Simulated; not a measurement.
wurtzite ZnS, (0001) cell, strained to CdS -1.0% (ZnS held in this type, which need not be the stable form; held in plane at the lattice of CdS strained by -1 %): strain +8.05 and +8.05 % in plane, -4.19 % along the normal after relaxing.

```xyz
4
Lattice="4.1543 0.0000 0.0000 -2.0772 3.5978 0.0000 0.0000 0.0000 6.0398" Properties=species:S:1:pos:R:3 pbc="T T T"
Zn     0.0000     2.3985    -0.0461
S      0.0000     2.3985     2.3171
Zn     2.0772     1.1993     2.9738
S      2.0772     1.1993     5.3370
```

Methods: PBE (plane waves to 420 eV, PAW); r2SCAN (plane waves to 500 eV, PAW); PBE with spin-orbit coupling (plane waves to 420 eV, PAW); HSE06 (plane waves to 420 eV, PAW); HSE06 with spin-orbit coupling (plane waves to 420 eV, PAW). Geometries and values that name no level are of the first. Values not marked SOC have no spin–orbit coupling; PBE gaps are too small against experiment. Its k-point mesh 9×9×5, Fermi–Dirac width 0.01 eV. HSE06 ran on meshes of its own (6×6×4, 6×6×3); its edges and gaps are taken over the mesh and over extra points off it, mostly where PBE has its edges.

All levels ran on one geometry.

```tsv
level	mesh	gap (eV)	valence edge over the mean potential (eV)	conduction edge (eV)
PBE	9×9×5	1.47	1.33	2.81
r2SCAN	9×9×5	1.99	1.07	3.06
HSE06	6×6×4	2.61	0.66	3.26
PBE+SOC	9×9×5	1.47	1.34	2.81
HSE06+SOC	6×6×3	2.60	0.66	3.26
```
